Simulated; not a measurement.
## Carrier properties of GaN (Imm2)

Input:

```
CELL_PARAMETERS angstrom
      0.15250     2.43773     2.01771
      2.43773     0.15250     2.01771
      2.59024     2.59024     0.00000
ATOMIC_POSITIONS crystal
  Ga 0.00819 0.00819 0.99181
  N  0.24181 0.24181 0.25819
```

Method: PBE with spin-orbit coupling, rigid bands (plane waves, PAW). Condition of this run: uniaxial stress along [110] of -28 GPa (compression positive) (the target of the relaxation). Geometry: cell and atoms relaxed with PBEsol, then loaded as said.

- band gap = 0.85 eV
- electron conductivity mass (300 K, dilute) = 0.135 (x), 0.135 (y), 0.094 (z) mₑ
- hole conductivity mass (300 K, dilute) = 1.12 (x), 1.12 (y), 0.188 (z) mₑ
- effective density of states N_c (300 K) = 9.9e17 cm⁻³
- effective density of states N_v (300 K) = 1.2e19 cm⁻³
- density-of-states mass, electrons = 0.116 mₑ
- density-of-states mass, holes = 0.62 mₑ
- Seebeck coefficient, n-type 1e19 cm⁻³, 300 K = -75 μV/K
- best n-type power factor at 300 K for τ = 10 fs (best axis; densities from 1e16 to 1e21 cm⁻³ tried, whether or not they can be reached) = 1.62 μW/(cm·K²) at 3e18 cm⁻³
- Seebeck coefficient, p-type 1e19 cm⁻³, 300 K = 254 μV/K

Rigid bands; masses and Seebeck coefficients take one relaxation time τ for all states and one kind of carrier; polarons and phonon drag are left out. Geometry: cell and atoms relaxed with PBEsol.
